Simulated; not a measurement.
Consider the formation energy of AlSi3C3N (P3m1) from the elements. Reaction: 3 C (graphite) + Al (fcc) + 3 Si (diamond) + 1/2 N2 (gas) → AlSi3C3N (P3m1). The sign is products less reactants. The value is per atom of the solid.

AlSi3C3N (P3m1), 8 atoms in the cell; this is a structure built by hand that this text hasn't matched to a measured one, k-point mesh 12×12×4 on the run's own vectors.
```
CELL_PARAMETERS angstrom
      3.10158     0.00000     0.00000
     -1.55079     2.68604     0.00000
      0.00000     0.00000    10.05116
ATOMIC_POSITIONS crystal
  Al 0.33333 0.66667 0.98753
  N  0.33333 0.66667 0.19704
  Si 0.66667 0.33333 0.25288
  C  0.66667 0.33333 0.43549
  Si 0.33333 0.66667 0.50341
  C  0.33333 0.66667 0.68689
  Si 0.66667 0.33333 0.75527
  C  0.66667 0.33333 0.93598
```

C (graphite, P6₃/mmc), 4 atoms in the cell, k-point mesh 18×18×6 on the run's own vectors. Conventional cell: a = 2.4650 Å, b = 2.4650 Å, c = 6.7419 Å, α = 90.00°, β = 90.00°, γ = 120.00°.

Al (fcc, Fm-3m), 1 atom in the cell, k-point mesh 26×26×26 on the run's own vectors. Conventional cell: a = b = c = 3.983 Å, α = β = γ = 90.00°.

Si (diamond, Fd-3m), 2 atoms in the cell, k-point mesh 10×10×10 on the run's own vectors. Conventional cell: a = 5.4214 Å, b = 5.4214 Å, c = 5.4214 Å, α = 90.00°, β = 90.00°, γ = 90.00°.

An isolated N2 molecule (singlet) in a box of 11 × 11 × 13 Å.

Plane-wave PAW calculations with the program, its default PAW set, cutoff 420 eV, 500 eV for r2SCAN. The structures are at rest with PBE+D3(BJ); other levels are single points on them. HSE06 runs on coarser k-point meshes, mended by the PBE difference between the two meshes. Some cells are metallic or hold partly filled levels, where a hybrid on a coarse mesh is less sure. Neutral cells; Fermi-Dirac smearing of at most 0.10 eV in the solids, energies taken to zero width. The lattices are those relaxed with PBE+D3(BJ), so at other levels the solids can be strained, which adds to the spread. A dispersion term (D3(BJ), or D4 for r2SCAN) was computed beside these levels and is taken off wherever the name lacks it. Static lattices, no vibrational contributions. The structures are the rest points that the relaxations reached, not proven lowest.

Problem. What is the computed value (r2SCAN)?

Solution. -0.30 eV/atom, for 3 C (graphite) + Al (fcc) + 3 Si (diamond) + 1/2 N2 (gas) → AlSi3C3N (P3m1).

Problem. How does the value move with the functional?

Solution. 
```csv
Level,value (eV/atom),less r2SCAN
PBE,-0.19,0.11
r2SCAN+D4,-0.33,-0.03
HSE06,-0.26,0.04
```

The levels shown span 0.14 eV/atom, from r2SCAN+D4 (-0.33) to PBE (-0.19).
